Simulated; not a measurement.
PbSe, response to strain

The parent structure is PbSe in the rock salt structure (space group Fm-3m, No. 225).

```yaml
crystal:
  lattice:
    - [0.00000, 3.08888, 3.08888]
    - [3.08888, 0.00000, 3.08888]
    - [3.08888, 3.08888, 0.00000]
  atoms:
    - { symbol: Se, position: [0.00000, 0.00000, 0.00000] }
    - { symbol: Pb, position: [0.50000, 0.50000, 0.50000] }
```

Cartesian axes are those of the cell as printed.

Strains are applied to the cell and any free atomic positions relax; under biaxial strain the out-of-plane vector relaxes too; under stress the whole cell relaxes.

Level of theory: r2SCAN, no spin-orbit coupling.

Notes on the quantities. pressure: mean of the normal stresses, compression positive.

```json
[
 {"case": "base", "pressure": "0.00 GPa", "band gap": "0.66 eV", "shortest interatomic distance": "3.089 Å"},
 {"case": "biaxial strain +0.74 %, plane normal [001], relaxed out of plane", "pressure": "-0.65 GPa", "band gap": "0.70 eV", "shortest interatomic distance": "3.084 Å"},
 {"case": "biaxial strain −0.79 %, plane normal [111], relaxed out of plane", "pressure": "0.40 GPa", "band gap": "0.54 eV", "shortest interatomic distance": "3.081 Å"},
 {"case": "biaxial strain +3.29 %, plane normal [111], relaxed out of plane", "pressure": "-1.50 GPa", "band gap": "0.35 eV", "shortest interatomic distance": "3.123 Å"},
 {"case": "isotropic strain −1.37 %", "pressure": "2.33 GPa", "band gap": "0.52 eV", "shortest interatomic distance": "3.047 Å"},
 {"case": "isotropic strain +2.00 %", "pressure": "-2.68 GPa", "band gap": "0.84 eV", "shortest interatomic distance": "3.151 Å"},
 {"case": "uniaxial strain ε_xx = +1.00 %", "pressure": "-0.49 GPa", "band gap": "0.69 eV", "shortest interatomic distance": "3.089 Å"},
 {"case": "uniaxial strain ε_yy = −1.03 %", "pressure": "0.56 GPa", "band gap": "0.63 eV", "shortest interatomic distance": "3.057 Å"},
 {"case": "uniaxial strain ε_zz = −4.93 %", "pressure": "3.34 GPa", "band gap": "0.40 eV", "shortest interatomic distance": "2.937 Å"},
 {"case": "uniaxial stress, 1 GPa tension along x", "pressure": "–", "band gap": "0.68 eV", "shortest interatomic distance": "3.086 Å"}
]
```

With Pb present, leaving out spin-orbit coupling can change the band edges. Beyond what the load breaks, stability against distortions was not tested.
